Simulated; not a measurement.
A set of related cells and their Bader charge of Ti.

Cell A: TiN (rock salt, Fm-3m), 2 atoms in the cell; metallic (partly filled levels) with PBE; spin state with PBE: run without spin, k-point mesh 14×14×14 on the run's own vectors.
```yaml
crystal:
  lattice:
    - [0.00000, 2.12352, 2.12352]
    - [2.12352, 0.00000, 2.12352]
    - [2.12352, 2.12352, 0.00000]
  atoms:
    - { symbol: Ti, position: [0.00000, 0.00000, 0.00000] }
    - { symbol: N, position: [0.50000, 0.50000, 0.50000] }
```

Cell B: Ti2NO (P4/mmm), 4 atoms in the cell; this is a hypothetical ordered cell, made from rock-salt TiN by putting O on half of the N sites; metallic (partly filled levels) with PBE; spin state with PBE: run without spin, k-point mesh 12×12×8 on the run's own vectors.
```xyz
4
Lattice="3.0145 0.0000 0.0000 0.0000 3.0145 0.0000 0.0000 0.0000 4.2618" Properties=species:S:1:pos:R:3 pbc="T T T"
Ti     0.0000     0.0000     0.0000
O      0.0000     0.0000     2.1309
Ti     1.5073     1.5073     2.1309
N      1.5073     1.5073     0.0000
```

Cell C: TiO2 (rutile, P4₂/mnm), 6 atoms in the cell; spin state with PBE: run without spin, k-point mesh 12×8×8 on the run's own vectors.
```yaml
crystal:
  lattice:
    - [0.00000, 0.00000, 2.96385]
    - [4.64333, 0.00000, 0.00000]
    - [0.00000, 4.64333, 0.00000]
  atoms:
    - { symbol: Ti, position: [0.00000, 0.50000, 0.50000] }
    - { symbol: Ti, position: [0.50000, 0.00000, 0.00000] }
    - { symbol: O, position: [0.50000, 0.69487, 0.69487] }
    - { symbol: O, position: [0.50000, 0.30513, 0.30513] }
    - { symbol: O, position: [0.00000, 0.80513, 0.19487] }
    - { symbol: O, position: [0.00000, 0.19487, 0.80513] }
```

Computed with an electronic-structure code (plane waves, PAW), the program's default PAW set, cutoff 420 eV, 500 eV for r2SCAN. The structures are at rest with PBE; other levels are single points on them. HSE06 runs on coarser k-point meshes. Some cells are metallic or hold partly filled levels, where a hybrid on a coarse mesh is less sure. Neutral cells; Fermi-Dirac smearing of at most 0.05 eV in the solids, energies taken to zero width. The lattices are those relaxed with PBE, so at other levels the solids can be strained, which adds to the spread. Cells are local rest points, mostly with their start's symmetry. A dispersion term ran beside these levels; it doesn't touch the electrons. Electrons of density maxima off the nuclei are shared among the atoms. Mean over the atoms, with the range where they differ; positive means electrons lost.

### Question
What does PBE give for the Bader charge of Ti of each cell (e)?

### Answer
```
cell                  PBE
----  -------------------
A                    1.75
B     1.65 (1.62 to 1.68)
C                    2.28
```

With PBE the value is lowest for B and highest for C.

### Question
And at the other levels?

### Answer
```csv
cell,r2SCAN,HSE06
A,1.84,1.88
B,1.72 (1.69 to 1.76),1.76 (1.73 to 1.79)
C,2.38,2.46
```

With r2SCAN the value is lowest for B and highest for C. With HSE06 the value is lowest for B and highest for C.

The program is a code for electronic structure.
